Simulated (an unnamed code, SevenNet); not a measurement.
ZrH2 (I4/mmm, No. 139): properties by level of theory

| level (code) | equilibrium lattice constant a (Å) | lattice parameter c (Å) |
|---|---|---|
| SevenNet-0 | 3.555 | 4.400 |
| LDA (unnamed code) | 3.495 | 4.310 |
| PBE-D3(BJ) (unnamed code) | 3.505 | 4.339 |
| PBE-D4 (unnamed code) | 3.513 | 4.377 |
| r²SCAN-D4 (unnamed code) | 3.514 | 4.418 |

Caveats: the relaxation could not lower the start's symmetry, so the cell can be a saddle point above a distorted one (SevenNet-0, LDA, PBE-D3(BJ), PBE-D4, r²SCAN-D4). The unnamed code's density-functional and Hartree–Fock values are scalar-relativistic unless marked +SOC, with PAW data made under PBE.

The unnamed code is an electronic-structure program.
